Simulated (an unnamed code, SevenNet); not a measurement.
For HgTe (P3₁21, No. 152, 6 atoms in the cell; start mp-358; the cinnabar-type structure, which HgTe takes under pressure, here relaxed at zero pressure, where the measured phase is zinc blende), the machine-learned potential SevenNet-l3i5 (trained on PBE and PBE+U data) gives:

| Item | Result |
|---|---|
| lattice parameter a | 4.690 Å |
| c axis length | 10.459 Å |

**Question.** What does PBEsol (unnamed code, plane waves, PAW) give for the same quantities?

**Answer.** 
- lattice constant a: 4.514 Å (decreases by 3.8 %)
- lattice parameter c: 10.152 Å (shrinks by 2.9 %)

Changes are worked out from the printed values.

Unless a cell is named, each level is at its own relaxed cell (SevenNet-l3i5 33.21, PBEsol 29.85 Å³/atom).

Levels without +SOC leave out spin–orbit coupling, which shifts energies and cells of such heavy elements.

Caveats: the relaxation could not lower the start's symmetry, so the cell can be a saddle point above a distorted one (SevenNet-l3i5, PBEsol). The unnamed code's density-functional and Hartree–Fock values are scalar-relativistic unless marked +SOC, with PAW data made under PBE.

A start named mp-… is a Materials Project structure, which need not be a measured phase.
